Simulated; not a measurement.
Start from Mo in the bcc (W type) structure (space group Im-3m, No. 229; a = 3.161 Å). Axes: x, y, z lie along the cube axes.

Method: PBE (plane waves to 420 eV, PAW, scalar-relativistic without spin-orbit coupling).

Before the change:

The shortest interatomic distance comes out as 5.173 bohr and the pressure is 0.0 GPa.

The change: strain tensor (xx, yy, zz, yz, xz, xy) = (−0.50, −0.35, +0.15, −0.13, −1.13, +0.87) %, atoms relaxed at fixed cell.

Q: Estimate the effect on the energy relative to the base.

A: The energy rises by 5.0 meV/atom.

Q: Estimate the effect on the shortest interatomic distance.

A: The shortest interatomic distance drops by 0.076 bohr, from 5.173 bohr to 5.097 bohr.

Q: What does the calculation give for the pressure after the change?

A: The pressure (mean of the normal stresses, compression positive) goes from zero to 2.0 GPa.

Without a gap, meshes like the base's 21×21×21 leave anisotropic stresses uncertain by several tenths of a GPa, and small strain energies with them. Whether these cells are dynamically stable was not tested. All final runs are without spin polarisation.

The program is a code for electronic structure.
